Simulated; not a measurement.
Subject: the energy of configuration A over configuration B. The value is E(A) − E(B).

Cell A: a layer of BN (P6₃/mmc), 33 atoms, hexagonal cell of 10.03 Å (87.1 Å²), symmetry P3m1 within 0.02 Å, 2.4 Å thick under 15 Å of vacuum, in-plane vectors held at the crystal's; planes from bottom to top: B16N16 | Co, its two faces unlike (dipole correction applied); added, foreign or displaced atoms, above the top plane: Co bound to 1 N at 2.34 Å; spin state with PBE: net moment 3.0 μB a cell, k-point mesh 3×3×1.
```yaml
crystal:
  lattice:
    - [10.02585, 0.00000, 0.00000]
    - [-5.01292, 8.68264, 0.00000]
    - [0.00000, 0.00000, 17.69233]
  atoms:
    - { symbol: B, position: [0.00031, 0.00021, 0.45066] }
    - { symbol: N, position: [0.08333, 0.16667, 0.45033] }
    - { symbol: B, position: [0.00000, 0.25000, 0.45041] }
    - { symbol: N, position: [0.08329, 0.41665, 0.45030] }
    - { symbol: B, position: [0.00000, 0.50001, 0.45041] }
    - { symbol: N, position: [0.08333, 0.66666, 0.45033] }
    - { symbol: B, position: [0.00031, 0.75010, 0.45066] }
    - { symbol: N, position: [0.08336, 0.91668, 0.45077] }
    - { symbol: B, position: [0.25000, 0.00000, 0.45088] }
    - { symbol: N, position: [0.33332, 0.16664, 0.45077] }
    - { symbol: B, position: [0.24979, 0.24969, 0.45066] }
    - { symbol: N, position: [0.33298, 0.41639, 0.45075] }
    - { symbol: B, position: [0.24972, 0.49986, 0.45075] }
    - { symbol: N, position: [0.33298, 0.66659, 0.45075] }
    - { symbol: B, position: [0.24979, 0.75010, 0.45066] }
    - { symbol: N, position: [0.33332, 0.91668, 0.45077] }
    - { symbol: B, position: [0.49990, 0.00021, 0.45066] }
    - { symbol: N, position: [0.58334, 0.16667, 0.45033] }
    - { symbol: B, position: [0.49990, 0.24969, 0.45066] }
    - { symbol: N, position: [0.58341, 0.41639, 0.45075] }
    - { symbol: B, position: [0.49907, 0.49814, 0.45291] }
    - { symbol: N, position: [0.58333, 0.66667, 0.45466] }
    - { symbol: B, position: [0.49907, 0.75093, 0.45291] }
    - { symbol: N, position: [0.58341, 0.91702, 0.45075] }
    - { symbol: B, position: [0.75014, 0.00028, 0.45075] }
    - { symbol: N, position: [0.83335, 0.16671, 0.45030] }
    - { symbol: B, position: [0.74999, 0.25000, 0.45041] }
    - { symbol: N, position: [0.83335, 0.41665, 0.45030] }
    - { symbol: B, position: [0.75014, 0.49986, 0.45075] }
    - { symbol: N, position: [0.83361, 0.66659, 0.45075] }
    - { symbol: B, position: [0.75186, 0.75093, 0.45291] }
    - { symbol: N, position: [0.83361, 0.91702, 0.45075] }
    - { symbol: Co, position: [0.58333, 0.66667, 0.58696] }
```

Cell B: a layer of BN (P6₃/mmc), 33 atoms, hexagonal cell of 10.03 Å (87.1 Å²), symmetry P3m1 within 0.02 Å, 1.9 Å thick under 15 Å of vacuum, in-plane vectors held at the crystal's; planes from bottom to top: B16N16 | Co, its two faces unlike (dipole correction applied); added, foreign or displaced atoms, above the top plane: Co over the centre of a BN ring, with 3 B at 2.41 Å and 3 N almost as near; spin state with PBE: net moment 3.0 μB a cell, k-point mesh 3×3×1.
```yaml
crystal:
  lattice:
    - [10.02585, 0.00000, 0.00000]
    - [-5.01292, 8.68264, 0.00000]
    - [0.00000, 0.00000, 17.30469]
  atoms:
    - { symbol: B, position: [0.00022, 0.00035, 0.46117] }
    - { symbol: N, position: [0.08331, 0.16669, 0.46102] }
    - { symbol: B, position: [0.00000, 0.25000, 0.46104] }
    - { symbol: N, position: [0.08331, 0.41662, 0.46102] }
    - { symbol: B, position: [0.00022, 0.49987, 0.46117] }
    - { symbol: N, position: [0.08345, 0.66667, 0.46169] }
    - { symbol: B, position: [0.00120, 0.75060, 0.46151] }
    - { symbol: N, position: [0.08345, 0.91677, 0.46169] }
    - { symbol: B, position: [0.25004, 0.99996, 0.46214] }
    - { symbol: N, position: [0.33323, 0.16655, 0.46169] }
    - { symbol: B, position: [0.24965, 0.24978, 0.46117] }
    - { symbol: N, position: [0.33231, 0.41616, 0.46041] }
    - { symbol: B, position: [0.24965, 0.49987, 0.46117] }
    - { symbol: N, position: [0.33323, 0.66667, 0.46169] }
    - { symbol: B, position: [0.25004, 0.75008, 0.46214] }
    - { symbol: N, position: [0.33333, 0.91667, 0.46233] }
    - { symbol: B, position: [0.49992, 0.99996, 0.46214] }
    - { symbol: N, position: [0.58333, 0.16655, 0.46169] }
    - { symbol: B, position: [0.49940, 0.24880, 0.46151] }
    - { symbol: N, position: [0.58313, 0.41626, 0.45984] }
    - { symbol: B, position: [0.49831, 0.49915, 0.46128] }
    - { symbol: N, position: [0.58313, 0.66687, 0.45984] }
    - { symbol: B, position: [0.49940, 0.75060, 0.46151] }
    - { symbol: N, position: [0.58333, 0.91677, 0.46169] }
    - { symbol: B, position: [0.75013, 0.00035, 0.46117] }
    - { symbol: N, position: [0.83338, 0.16669, 0.46102] }
    - { symbol: B, position: [0.75013, 0.24978, 0.46117] }
    - { symbol: N, position: [0.83384, 0.41616, 0.46041] }
    - { symbol: B, position: [0.75085, 0.49915, 0.46128] }
    - { symbol: N, position: [0.83374, 0.66687, 0.45984] }
    - { symbol: B, position: [0.75085, 0.75169, 0.46128] }
    - { symbol: N, position: [0.83384, 0.91769, 0.46041] }
    - { symbol: Co, position: [0.66667, 0.58333, 0.57226] }
```

Computed with an electronic-structure code (plane waves, PAW), the program's default PAW set, cutoff 420 eV, 500 eV for r2SCAN. The structures are at rest with PBE+D3(BJ), within the held lattices; other levels are single points on them. HSE06 runs on coarser k-point meshes, mended by the PBE difference between the two meshes. Neutral cells; Fermi-Dirac smearing of at most 0.05 eV in the solids, energies taken to zero width. The lattices are those relaxed with PBE+D3(BJ), so at other levels the solids can be strained, which adds to the spread. Larger cells are relaxed from a start prepared with the learned potential CHGNet, on a coarser mesh till forces fall under 0.03 eV/Å, which some starts already meet. A dispersion term (D3(BJ), or D4 for r2SCAN) was computed beside these levels and is taken off wherever the name lacks it. Nuclei at rest; no vibrational terms. The structures are the rest points that the relaxations reached, not proven lowest. The d electrons get no Hubbard U. No search over spin orders was made beyond those shown. Values are for these cell sizes. Cell A has symmetry P3m1 within 0.02 Å and got no random move, so less symmetric positions, which may lie lower, weren't tried. Cell B has symmetry P3m1 within 0.02 Å and got no random move, so less symmetric positions, which may lie lower, weren't tried.

Problem. Estimate the value that HSE06 returns for this input.

Solution. 0.04 eV for A less B, too close to call.

Problem. What do the other levels give, and how wide is the spread?

Solution. 
```tsv
Level	value (eV)	less HSE06
PBE	0.17	0.13
r2SCAN	0.17	0.13
```

The levels shown span 0.13 eV, from HSE06 (0.04) to PBE (0.17).

The program is a code for electronic structure.
